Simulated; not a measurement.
Consider the energy of one form of SiC4 over another. The value is E(A) − E(B), in meV per atom.

A: SiC4 (Pn-3m), 10 atoms in the cell; this is a structure built by hand that this text hasn't matched to a measured one, k-point mesh 6×6×6 on the run's own vectors.
```
CELL_PARAMETERS angstrom
      5.63490     0.00000     0.00000
      0.00000     5.63490     0.00000
      0.00000     0.00000     5.63490
ATOMIC_POSITIONS crystal
  Si 0.00000 0.00000 0.00000
  Si 0.50000 0.50000 0.50000
  C  0.18727 0.18727 0.18727
  C  0.31273 0.31273 0.31273
  C  0.18727 0.81273 0.81273
  C  0.31273 0.68727 0.68727
  C  0.81273 0.18727 0.81273
  C  0.68727 0.31273 0.68727
  C  0.81273 0.81273 0.18727
  C  0.68727 0.68727 0.31273
```

B: SiC4 (Fd-3m), 10 atoms in the cell; this is a structure built by hand that this text hasn't matched to a measured one, k-point mesh 6×6×6 on the run's own vectors.
```xyz
10
Lattice="0.0000 5.6291 5.6291 5.6291 0.0000 5.6291 5.6291 5.6291 0.0000" Properties=species:S:1:pos:R:3 pbc="T T T"
Si     0.0000     0.0000     0.0000
Si     2.8146     2.8146     2.8146
C      1.0539     1.0539     1.0539
C      1.7606     1.7606     1.7606
C      4.5752     1.0539     4.5752
C      3.8685     1.7606     3.8685
C      4.5752     4.5752     1.0539
C      3.8685     3.8685     1.7606
C      1.0539     4.5752     4.5752
C      1.7606     3.8685     3.8685
```

All numbers come from an electronic-structure code, plane waves with PAW, the program's default PAW set, cutoff 420 eV, 500 eV for r2SCAN. The structures are at rest with PBE; other levels are single points on them. HSE06 runs on coarser k-point meshes, mended by the PBE difference between the two meshes. Neutral cells; Fermi-Dirac smearing of at most 0.05 eV in the solids, energies taken to zero width. The lattices are those relaxed with PBE, so at other levels the solids can be strained, which adds to the spread. A dispersion term (D3(BJ), or D4 for r2SCAN) was computed beside these levels and is taken off wherever the name lacks it. Nuclei at rest; no vibrational terms. Cells are local rest points, mostly with their start's symmetry.

Task: Predict the value from HSE06.

Result: 8 meV/atom for A less B, so SiC4 (Fd-3m) (B) lies lower at this level, which leaves out dispersion.

Task: List the value at the remaining levels and say how far they part.

Result: 
```json
[
 {"Method": "r2SCAN", "value (meV/atom)": "-13", "less HSE06": "-21"}
]
```

The levels span 21 meV/atom, from r2SCAN (-13) to HSE06 (8). They disagree on the sign. Both leave out dispersion, which matters here: A packs the same Si–C≡C–Si net twice into the space that B fills once, so dispersion favours A. With it, PBE-D3(BJ) and r2SCAN-D4 both put A lower.
